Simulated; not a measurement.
## Response to strain in CsSnI3

Start from CsSnI₃ in the cubic perovskite structure (space group Pm-3m, No. 221).

```
CsSnI3
1.0
    6.27131     0.00000     0.00000
    0.00000     6.27131     0.00000
    0.00000     0.00000     6.27131
Cs Sn I
1 1 3
Direct
  0.00000   0.00000   0.00000
  0.50000   0.50000   0.50000
  0.50000   0.00000   0.50000
  0.00000   0.50000   0.50000
  0.50000   0.50000   0.00000
```

Cartesian axes are those of the cell as printed.

Strains are applied to the cell and any free atomic positions relax; under biaxial strain the out-of-plane vector relaxes too.

Level of theory: PBE, PAW, cutoff 420 eV, without spin-orbit coupling.

Notes on the quantities. energy relative to the base: free energy F.

| case | band gap | hole mass | energy relative to the base | volume per atom |
|---|---|---|---|---|
| base | 0.45 eV | 0.048 mₑ (at R) | 0 meV/atom | 49.33 Å³ |
| biaxial strain −2.50 %, plane normal [111], relaxed out of plane | 0.36 eV | – | +4.4 meV/atom | 48.57 Å³ |
| biaxial strain −2.00 %, plane normal [111], relaxed out of plane | 0.38 eV | 0.043 mₑ (at R) | +2.9 meV/atom | 48.77 Å³ |
| biaxial strain −1.50 %, plane normal [111], relaxed out of plane | 0.40 eV | 0.044 mₑ (at R) | +1.7 meV/atom | 48.96 Å³ |
| biaxial strain −1.00 %, plane normal [111], relaxed out of plane | 0.42 eV | 0.046 mₑ (at R) | +0.8 meV/atom | 49.16 Å³ |
| biaxial strain −0.50 %, plane normal [111], relaxed out of plane | 0.45 eV | 0.048 mₑ (at R) | +0.2 meV/atom | 49.37 Å³ |

With I present, leaving out spin-orbit coupling can change the band edges. Masses are band curvatures over ±0.01 Å⁻¹ around the edge. Stability against distortions was not tested. Many cubic perovskites are stable only at high temperature; tilts and polar distortions were not tested.
